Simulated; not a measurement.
Take WN (space group P-6m2, No. 187; a = 2.843 Å, c = 2.875 Å) as the base.

Structures relaxed with PBEsol/PAW, no spin-orbit coupling.

Base:

Simulated powder pattern, Mo Kα, λ = 0.71073 Å (kinematic, ideal powder, no thermal factors, no anomalous dispersion; the 10 strongest lines at most, above 2 %, up to 2θ = 40°):

```
2θ (°)  I/Imax (%)    hkl
------  ----------  -----
14.20           40  (001)
16.60           90  (100)
21.91          100  (101)
28.63          8.1  (002)
28.96           24  (110)
32.39           27  (111)
33.27           27  (102)
33.56           13  (200)
36.61           22  (201)
```

The change: B takes the place of N on all its sites, then cell and atoms are relaxed.

**Question.** How do the reflections move or split?

**Answer.** 
Simulated powder pattern, Mo Kα, λ = 0.71073 Å (kinematic, ideal powder, no thermal factors, no anomalous dispersion; the 10 strongest lines at most, above 2 %, up to 2θ = 40°):

```csv
2θ (°),d (Å),I/Imax (%),hkl
13.61,2.999,44,(001)
16.02,2.551,93,(100)
21.08,1.943,100,(101)
27.41,1.500,8.2,(002)
27.93,1.473,23,(110)
31.19,1.322,29,(111)
31.91,1.293,28,(102)
32.36,1.275,14,(200)
35.25,1.174,22,(201)
39.53,1.051,16,(112)
```

The indices refer to each structure's own conventional cell; one index is shown for lines that coincide.

Stability against distortions was not tested. As relaxed here, WB is a hypothetical phase, not in the database extracts checked. All final runs are without spin polarisation. An odd electron count without spin: WB and WN.
